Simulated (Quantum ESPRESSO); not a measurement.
Checking a run of Quantum ESPRESSO on a (101) slab of Se (cut from a parent of space group no. 152; 6 atoms in the cell). The aim is a self-consistent single point with DFT, PBE, plane waves, GBRV 1.5 ultrasoft (PBE) pseudopotentials.

Input as run:

```fortran
&control
   calculation = 'scf'
   prefix = 'Se'
   outdir = './work'
   pseudo_dir = './'
   tprnfor = .true.
   tefield = .true.
   dipfield = .true.
/
&system
   ibrav = 0
   nat = 6
   ntyp = 1
   ecutwfc = 40
   ecutrho = 200
   occupations = 'smearing'
   smearing = 'gauss'
   degauss = 0.0099958
   edir = 3
   emaxpos = 0.970
   eopreg = 0.05
   eamp = 0.0
/
&electrons
   conv_thr = 1.0e-11
   mixing_beta = 0.3
/
ATOMIC_SPECIES
Se    78.9710  se_pbe_v1.uspp.F.UPF
ATOMIC_POSITIONS crystal
Se    0.8307930000    0.2961580000    0.4042080000
Se    0.0002420000    0.6010670000    0.4224370000
Se    0.5267960000    0.9000890000    0.4412920000
Se    0.5083900000    0.9173770000    0.5588120000
Se    0.6948370000    0.2092770000    0.5767770000
Se    0.2190710000    0.5157720000    0.5964630000
K_POINTS automatic
3 2 1  0 0 0
CELL_PARAMETERS bohr
   4.5048198427     0.0000000000     0.0000000000
   2.2524099214     6.3252289234     0.0000000000
   0.0000000000     0.0000000000    19.7798994067
```

Output, abridged:

```
     Presently no symmetry can be used with electric field
     G-vector sticks info
     --------------------
     sticks:   dense  smooth     PW     G-vecs:    dense   smooth      PW
     Sum         455     365    119                26847    19283    3455

   [... lines left out ...]
         5        Se     tau(   5) = (   0.7994755   0.2938464   2.5325299  )
         6        Se     tau(   6) = (   0.4769570   0.7241968   2.6189678  )

     number of k points=     4  Gaussian smearing, width (Ry)=  0.0100
                       cart. coord. in units 2pi/alat
        k(    1) = (   0.0000000   0.0000000   0.0000000), wk =   0.3333333
        k(    2) = (   0.0000000  -0.3560994   0.0000000), wk =   0.3333333
        k(    3) = (   0.3333333  -0.1186998   0.0000000), wk =   0.6666667
        k(    4) = (   0.3333333  -0.4747991   0.0000000), wk =   0.6666667

     Dense  grid:    26847 G-vectors     FFT dimensions: (  24,  32,  90)

     Smooth grid:    19283 G-vectors     FFT dimensions: (  20,  27,  80)

     Initial potential from superposition of free atoms

     starting charge      35.9996, renormalised to      36.0000

     Adding external electric field

     Computed dipole along edir(3) :
        Dipole                0.0005 Ry au,          0.0014 Debye
        Dipole field          0.0000 Ry au,

        Potential amp.       -0.0004 Ry
        Total length         18.7909 bohr
     Self-consistent Calculation

     iteration #  1     ecut=    40.00 Ry     beta= 0.30

     negative rho (up, down):  1.838E-06 0.000E+00

     Adding external electric field

     Computed dipole along edir(3) :
        Dipole                0.0926 Ry au,          0.2353 Debye
        Dipole field          0.0021 Ry au,

        Potential amp.       -0.0776 Ry
        Total length         18.7909 bohr

     total energy              =    -236.90836726 Ry
     estimated scf accuracy    <       2.04495422 Ry

     iteration #  2     ecut=    40.00 Ry     beta= 0.30

   [... lines left out ...]
        Dipole field          0.0002 Ry au,

        Potential amp.       -0.0074 Ry
        Total length         18.7909 bohr

     total energy              =    -237.42765894 Ry
     estimated scf accuracy    <          1.5E-10 Ry

     iteration # 19     ecut=    40.00 Ry     beta= 0.30

     Adding external electric field

     Computed dipole along edir(3) :
        Dipole                0.0089 Ry au,          0.0225 Debye
        Dipole field          0.0002 Ry au,

        Potential amp.       -0.0074 Ry
        Total length         18.7909 bohr
     End of self-consistent calculation

     the Fermi energy is    15.4826 ev

!    total energy              =    -237.42765894 Ry
     estimated scf accuracy    <          8.3E-12 Ry
     smearing contrib. (-TS)   =      -0.00170644 Ry
     internal energy E=F+TS    =    -237.42595250 Ry

     electric field correction =       0.00000175 Ry

     convergence has been achieved in  19 iterations

     Forces acting on atoms (cartesian axes, Ry/au):

     atom    1 type  1   force =    -2.95183582   -4.08495539   -2.55538451
     atom    2 type  1   force =     6.42224584   -0.28132702   -1.55005617
     atom    3 type  1   force =    -3.30103530    3.69086893   -6.67470636
     atom    4 type  1   force =    -3.68131002   -3.87044291    6.73012566
     atom    5 type  1   force =     6.47040284    0.49183170    1.53274586
     atom    6 type  1   force =    -2.95846754    4.05402469    2.51727552

     Total force =    17.162078     Total SCF correction =     0.000018

   JOB DONE.
```

Question: Is anything amiss in this input, and did it matter?

Answer: The run is not sound. The fault is this: cell lengths typed in angstrom where bohr is read. 1 bohr is 0.529 Å, so a mix-up scales every length by 1.89 or 0.529 and the volume by 6.75 or 0.148. To fix it, give the lengths in the unit that the key or card expects. The run converged in 19 iterations without an error; against the sound input the free energy rises by 54.6 eV/atom and the largest force goes from 1.582 to 220.9 eV/Å. The full log also holds: “c_bands:  1 eigenvalues not converged”.

An input that runs soundly differs in these lines (not the only fix; some lines may just follow from the change or write a value another way):
```diff
-CELL_PARAMETERS bohr
-   4.5048198427     0.0000000000     0.0000000000
-   2.2524099214     6.3252289234     0.0000000000
-   0.0000000000     0.0000000000    19.7798994067
+CELL_PARAMETERS angstrom
+   4.5048200000     0.0000000000     0.0000000000
+   2.2524100000     6.3252280000     0.0000000000
+   0.0000000000     0.0000000000    19.7799000000
```

With that input, the run converged in 17 iterations: free energy E − TS -3557.9001 eV; Fermi level (on the code's own zero) -2.56 eV; largest force (vector length) 1.582 eV/Å (DFT, PBE, plane waves, GBRV 1.5 ultrasoft (PBE) pseudopotentials).

On the sound input: the starting cell comes from a database of computed structures (which also holds hypothetical and non-ambient phases and stackings), without a prior relaxation at this level. The slab is cut from that crystal, and its faces are unrelaxed. Its atoms were displaced at random. Spin polarisation is off, though cut faces can carry moments; the slab shows no gap. Forces in this geometry exceed 1 eV/Å. Without a gap this mesh is coarse (it stands for a supercell whose shortest in-plane vector is 13 Å).
